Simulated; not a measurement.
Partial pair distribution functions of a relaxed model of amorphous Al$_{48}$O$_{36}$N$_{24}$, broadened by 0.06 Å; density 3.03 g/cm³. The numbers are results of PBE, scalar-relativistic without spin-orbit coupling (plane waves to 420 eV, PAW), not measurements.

A CHGNet melt-quench gave the starting glass, which DFT then relaxed. O and N atoms were pushed apart under 1.9 Å during the dynamics, to hinder bonds among them. The hot cell started wider than the set density and was brought back towards it in steps. It is the lowest in DFT energy of 2 quenches. It is a model cell: composition and starting density were chosen by hand, and all elements were melted together. No dispersion term was used. A short ab initio anneal came between quench and relaxation. Its density started from a set value of 3.16 and ended at 3.03 g/cm³. The simulated quench (nominally 290 K/ps over its main leg) is rapid and tends to freeze in more defects than a deposited or slowly cooled glass has. Values belong to this one cell and scatter from quench to quench. Volume and shape were free in the relaxation.

```
r (Å)  g Al-O  g Al-N  g Al-Al  g O-O
-----  ------  ------  -------  -----
1.55     0.01    0.00     0.00   0.00
1.65     0.62    0.13     0.00   0.00
1.75     5.57    2.13     0.00   0.00
1.85     7.60    7.88     0.00   0.00
1.95     3.49    7.50     0.00   0.00
2.05     0.87    2.94     0.00   0.00
2.15     0.13    0.73     0.00   0.00
2.25     0.02    0.08     0.00   0.01
2.35     0.06    0.00     0.00   0.26
2.45     0.06    0.06     0.08   1.12
2.55     0.06    0.07     0.49   1.71
2.65     0.08    0.07     1.17   2.41
2.75     0.24    0.16     1.45   3.12
2.85     0.17    0.26     2.01   2.96
2.95     0.26    0.20     1.96   1.48
3.05     0.70    0.18     2.87   1.16
3.15     1.03    0.33     2.76   1.07
3.25     0.96    0.45     2.05   0.54
3.35     1.11    0.71     1.74   0.52
3.45     1.22    0.88     1.26   0.78
3.55     0.94    0.94     1.05   0.72
3.65     0.94    1.24     0.78   0.79
3.75     1.24    1.15     0.54   0.70
3.85     1.21    1.26     0.33   0.63
3.95     1.36    1.16     0.39   0.56
4.05     1.44    1.38     0.41   0.66
4.15     1.50    1.41     0.60   0.69
4.25     1.47    1.24     0.40   0.41
4.35     1.38    1.39     0.54   0.76
4.45     1.37    1.29     0.64   0.83
4.55     1.30    1.44     0.80   0.68
4.65     1.29    1.44     1.02   0.93
4.75     0.98    1.37     0.92   1.03
4.85     0.82    1.17     0.84   1.50
4.95     0.78    1.03     1.04   1.55
5.05     0.64    0.72     1.21   1.20
5.15     0.62    0.67     1.39   1.32
5.25     0.60    0.68     1.33   1.32
```

Within 2.22 Å each Al has 2.33 O neighbours on average.
